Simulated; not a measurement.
An input (PBE, no spin-orbit coupling):

Input:
```yaml
crystal:
  lattice:
    - [4.6453350908, 0, 0]
    - [2.3226675454, 4.0229781977, 0]
    - [2.3226675454, -1.3409927326, 3.6541355768]
  atoms:
    - { symbol: Sn, position: [0, 0, 0] }
    - { symbol: Te, position: [0, 0.5, 0.5] }
basis: { ecutwfc: 420, ecutrho_ratio: 4, xc_grid: 2, fft_grid_basis: typed }
kpoints: { mp_grid: { grid: [13, 13, 13] } }
hamiltonian:
  xc: pbe
  dispersion: none
  pseudopotentials: { kind: paw }
scf: { occupations: { method: fermi_dirac, width: 0.05 } }
relax: { f_tol: 0.005, max_steps: 50, cell: { stress_tol: 0.01, fix: [a, b, gamma] } }
output: { forces: true, stress: true }
checkpoint: { write: state.ck, write_every: 1000 }
```

### Question
Which symmetry and how many k-points will the program report, and about how many plane waves at Γ?

### Answer
Space group R-3m (ITA 166) with 12 operations, k-points 231 of 2197, and 1339 plane waves at Γ.

### Question
And the final pressure?

### Answer
-0.99 GPa (compression positive).

The cells carry an imposed strain or load. Whether these cells are dynamically stable was not tested. All final runs are without spin polarisation. The cell was made from SnTe in the rock salt structure (space group Fm-3m, No. 225) by this change: biaxial strain +2.50 %, plane normal [111], relaxed out of plane.
